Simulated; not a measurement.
A stack in vacuum: Ir-slab (2×2) on WS2 (√3×√3), started at parallel, shifted by (2/3,1/3) (WS2 trigonal-prismatic (1H); layers strained to one cell); the local minimum reached from a spacing of 2.9 Å, and another start can end elsewhere.

Level of theory: PBE+D3(BJ) (plane waves to 420 eV, PAW). Scalar-relativistic, without spin–orbit coupling; with elements this heavy it can move edges by tenths of an eV. Its k-point mesh 9×9×1, Fermi–Dirac width 0.05 eV. A dipole correction is on.

Predict its spacing, binding and band alignment.


| Item | Value |
|---|---|
| gap between facing atomic planes | 2.29 Å |
| step of the vacuum level across the stack (top less bottom) | +0.83 eV |
| interaction energy of the frozen layers | -93.6 meV/Å² |
| interaction energy without the D3 term at this geometry | -11.8 meV/Å² |
| work functions of the lower and upper faces | 4.64 and 5.47 eV |
| estimate of the barrier from a rigid shift of the sheet's edges | withheld, since binding this strong or this close can mix the sheet's bands with the metal's |
| work function of the free Ir-slab face | 5.49 eV |
| electron barrier by the Schottky–Mott rule, from the layers frozen as in the stack | 1.73 eV |
